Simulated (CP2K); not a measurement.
CP2K run on ZnS (zinc blende, lowered to R3m by one displaced atom, 2 atoms in the cell): self-consistent single point.

Method of the run: PBE, GPW, DZVP-MOLOPT-SR-GTH basis, GTH-PBE potentials (GTH_POTENTIALS) (CP2K 2026.2).

The change in words: lattice scaled by 0.98; KPOINTS/SCHEME: MONKHORST-PACK 4 4 4 → MONKHORST-PACK 12 12 12. Reference geometry:
```xyz
2
Lattice="3.8446 0.0000 0.0000 1.9223 3.3295 0.0000 1.9223 1.1098 3.1391" Properties=species:S:1:pos:R:3 pbc="T T T"
Zn     0.0408     0.0236     0.0167
S      1.9223     1.1098     0.7848
```

Reference input (self-consistent single point, DFT PBE, GPW, DZVP-MOLOPT-SR-GTH basis, GTH-PBE potentials (GTH_POTENTIALS)): CUTOFF = 600 Ry; REL_CUTOFF = 60 Ry; SMEAR/METHOD = FERMI_DIRAC; ELECTRONIC_TEMPERATURE = 232.09 K; KPOINTS/SCHEME = MONKHORST-PACK 4 4 4; GAMMA_CENTERED = T; XC_FUNCTIONAL = PBE; Zn/BASIS_SET = DZVP-MOLOPT-SR-GTH; Zn/POTENTIAL = GTH-PBE-q12; S/BASIS_SET = DZVP-MOLOPT-SR-GTH; S/POTENTIAL = GTH-PBE-q6; METHOD = GPW. This run's input differs from it in these lines:

```diff
@@ -39,3 +39,3 @@
     &KPOINTS
-      SCHEME MONKHORST-PACK 4 4 4
+      SCHEME MONKHORST-PACK 12 12 12
       GAMMA_CENTERED T
@@ -63,5 +63,5 @@
     &CELL
-      A 3.84457500 0.00000000 0.00000000
-      B 1.92228700 3.32950000 0.00000000
-      C 1.92228700 1.10983300 3.13908200
+      A 3.76768300 0.00000000 0.00000000
+      B 1.88384100 3.26290900 0.00000000
+      C 1.88384100 1.08763600 3.07630000
       PERIODIC XYZ
@@ -69,4 +69,4 @@
     &COORD
-      Zn       0.04082169     0.02356842     0.01666539
-      S        1.92228725     1.10983325     0.78477050
+      Zn       0.04000525     0.02309704     0.01633208
+      S        1.88384125     1.08763625     0.76907500
     &END COORD
```

Output (repeated stretches shortened):

```
 SCF WAVEFUNCTION OPTIMIZATION

  Step     Update method      Time    Convergence         Total energy    Change
     1 NoMix/Diag. 0.30E+00      -     1.63464313       -70.8966552442 -7.09E+01
     2 Broy./Diag. 0.30E+00      -     0.07391019       -70.7393610934  1.57E-01
     3 Broy./Diag. 0.30E+00      -     0.04947014       -70.7419457967 -2.58E-03
     4 Broy./Diag. 0.30E+00      -     0.00731797       -70.7935682405 -5.16E-02
     5 Broy./Diag. 0.30E+00      -     0.00446280       -70.8110180327 -1.74E-02
     6 Broy./Diag. 0.30E+00      -     0.00081969       -70.8022569433  8.76E-03
     7 Broy./Diag. 0.30E+00      -     0.00010744       -70.7969524499  5.30E-03
     8 Broy./Diag. 0.30E+00      -     0.00011534       -70.7968372477  1.15E-04
     9 Broy./Diag. 0.30E+00      -     0.00000227       -70.7971327338 -2.95E-04
    10 Broy./Diag. 0.30E+00      -     0.00000178       -70.7971453006 -1.26E-05
    11 Broy./Diag. 0.30E+00      -     0.00000031       -70.7971420648  3.24E-06
  *** SCF run converged in    11 steps ***

  Overlap energy of the core charge distribution:               0.00000000324472
  Self energy of the core charge distribution:               -103.82984772853666
  Core Hamiltonian energy:                                     30.94296068564600
  Hartree energy:                                              13.40102417632414
  Exchange-correlation energy:                                -11.31127920150626
  Electronic entropic energy:                                  -0.00000000000000
  Fermi energy:                                                 0.18097952964637

  Total energy:                                               -70.79714206482807
  Total energy (extrapolated to T->0):                        -70.79714206482807

   [... lines left out ...]

 STRESS| Analytical stress tensor [bar]
 STRESS|                        x                   y                   z
 STRESS|      x        6.70591175319E+04   1.18377537535E+04   8.37060317323E+03
 STRESS|      y        1.18377537535E+04   5.33904312708E+04   4.83270842518E+03
 STRESS|      z        8.37060317323E+03   4.83270842518E+03   4.99730670000E+04
 STRESS| 1/3 Trace                                             5.68075386009E+04
```

The run converged in 11 iterations. Against the reference run the free energy falls by 1.3 meV/atom, the pressure goes from 0.90 to 5.68 GPa, the largest force goes from 0.329 to 0.390 eV/Å and the gap on the mesh goes from 1.974 to 2.255 eV. These differences mix the compression with the change of k-mesh. The fall in energy comes from the mesh: compressing a cell that is already under positive pressure raises its energy, so the 4×4×4 mesh is too coarse for this energy difference.

The starting cell has typed, rounded lattice constants, without a prior relaxation at this level. Its lattice was rescaled by up to half a per cent. One atom was moved a little off its site on purpose. For this run, on top of that: lattice scaled by 0.98. Values carry the incompleteness of an atom-centred basis. With a pressure of about 6 GPa the cell is away from its equilibrium volume at this level.

Cost on one core of a shared machine: roughly 90 s.
